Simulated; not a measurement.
A 48-atom cell of Ti on the Pt site in monolayer 1T PtS2, charge 0, off equilibrium (a step of a relaxation). All values below come from PBE, PAW (plane waves to 420 eV). 3×3×1 Γ-centred k-points, no spin polarisation. The relaxation began from host sites, with small random moves.

```
48
Lattice="14.301 0.000 0.000 -7.151 12.385 0.000 0.000 0.000 20.000" Properties=species:S:1:pos:R:3 pbc="T T T"
Ti    -0.002    -0.034    10.050
S     -0.051     2.077    11.257
S      1.793     0.978     8.747
Pt    -1.748     3.135     9.977
S     -1.790     5.162    11.237
S      0.004     4.120     8.770
Pt    -3.577     6.197     9.992
S     -3.567     8.255    11.227
S     -1.787     7.217     8.777
Pt    -5.409     9.310    10.031
S     -5.356    11.335    11.171
S     -3.583    10.318     8.769
Pt     3.618    -0.023    10.036
S      3.568     2.068    11.224
S      5.358     1.030     8.779
Pt     1.807     3.040    10.004
S      1.791     5.165    11.235
S      3.571     4.133     8.778
Pt     0.000     6.199    10.007
S     -0.007     8.256    11.234
S      1.782     7.223     8.766
Pt    -1.786     9.287    10.009
S     -1.790    11.351    11.236
S      0.008    10.318     8.774
Pt     7.149    -0.004    10.008
S      7.153     2.056    11.225
S      8.935     1.024     8.771
Pt     5.360     3.090     9.994
S      5.356     5.154    11.227
S      7.143     4.124     8.773
Pt     3.571     6.197     9.993
S      3.566     8.258    11.228
S      5.360     7.229     8.765
Pt     1.780     9.290    10.005
S      1.788    11.347    11.234
S      3.578    10.314     8.767
Pt    10.700    -0.054    10.007
S     10.733     2.069    11.226
S     12.536     1.002     8.725
Pt     8.930     3.098    10.002
S      8.938     5.157    11.220
S     10.720     4.134     8.768
Pt     7.146     6.185     9.999
S      7.150     8.265    11.231
S      8.945     7.224     8.767
Pt     5.335     9.249     9.965
S      5.350    11.402    11.195
S      7.130    10.365     8.737
```

**Question.** Which atoms (counted from 1) feel the largest forces, and how much energy is released by the end of this relaxation?

**Answer.** 
```tsv
atom	Fx	Fy	Fz	size (eV/Å)
S11	0.52	0.10	1.52	1.61
S47	-0.50	-1.11	1.03	1.60
Pt37	0.56	1.37	-0.53	1.57
Pt4	-1.00	-1.06	0.10	1.46
Pt10	0.67	-0.56	-1.00	1.33
Pt46	0.55	0.99	0.51	1.25
```
Relaxation lowers the energy by 0.67 eV.
